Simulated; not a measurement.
Terminations of the (0001) surface of wurtzite InN (In plane on top), measured from the surface '2x2 with 3 H on 4 top atoms'. Atoms come from or go to: H: ½ H2(g), In: tetragonal indium, N: ½ N2(g). ΔE is the energy of forming the row's surface from that one (negative: more stable at these reservoirs); the vacuum level's shift is aligned on the shared bottom. No zero-point or thermal terms. These are constructed structures in small cells; real faces may alloy, dewet or reconstruct in larger ones, and not all known structures of the face are among them. Slabs of about 15 Å with all that they carry, Fermi-Dirac smearing of 0.025 eV. PBE leaves bulk InN without a gap, so a slab gap here comes from confinement in the thin slab and would shrink in a thicker one. Bottom of the slabs: H caps. Relaxed from the named starts with such symmetry as they have, on meshes of like density; energies extrapolated to zero smearing; no spin-orbit coupling, no U. Spin-polarised runs, if any, are marked in brackets, and their order is one that fits the cell; the others ran without spin. Where a second, spin-polarised start was run, the lower counts. A dash marks a value that is undefined for that row (no clear gap, or no work function of a gapped slab) or was not read reliably on its mesh.

Method: PBE (plane waves to 420 eV, PAW).

```csv
surface,atoms added per 1x1,ΔE per 1x1 (eV),slab gap (eV),shift of the vacuum level (eV),work function (eV)
2x2 In adatom at T1,"-0.75 H, +0.25 In",0.39,–,-1.63,–
"2x2 In vacancy [spin, 0.1 μB a cell]","-0.75 H, -0.25 In",0.63,–,-2.00,3.72
2x2 with 3 H on 4 top atoms,none,0.00,0.38,0.00,–
"2x2 N adatom at T1 [spin, 1.4 μB a cell]","-0.75 H, +0.25 N",1.06,–,-0.21,4.98
```
